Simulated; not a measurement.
# Co, response to strain

The parent structure is Co in the hcp (Mg type) structure (space group P6_3/mmc, No. 194; ferromagnetic; relaxed with 0.1 eV smearing).

```
Co
1.0
    2.49356     0.00000     0.00000
   -1.24678     2.15949     0.00000
    0.00000     0.00000     4.03671
Co
2
Direct
  0.33333   0.66667   0.75000
  0.66667   0.33333   0.25000
```

Cartesian axes are those of the cell as printed.

Strains are applied to the cell and any free atomic positions relax.

Calculations: PBE, no SOC, earlier PAW set.

Candidates:
(a) uniaxial strain ε_xx = −1.33 %
(b) uniaxial strain ε_yy = −5.57 %
(c) tensor shear ε_xy = −0.91 %

Notes on the quantities. energy relative to the base: free energy F.

Order them by energy relative to the base, lowest first.

(c) tensor shear ε_xy = −0.91 % (+1.0 meV/atom), (a) uniaxial strain ε_xx = −1.33 % (+2.2 meV/atom), (b) uniaxial strain ε_yy = −5.57 % (+43 meV/atom)

The magnetic state is the one reached from the starting moments; the real material's order can differ, and small cells can't hold many antiferromagnetic ones. No phonon test of stability was made.
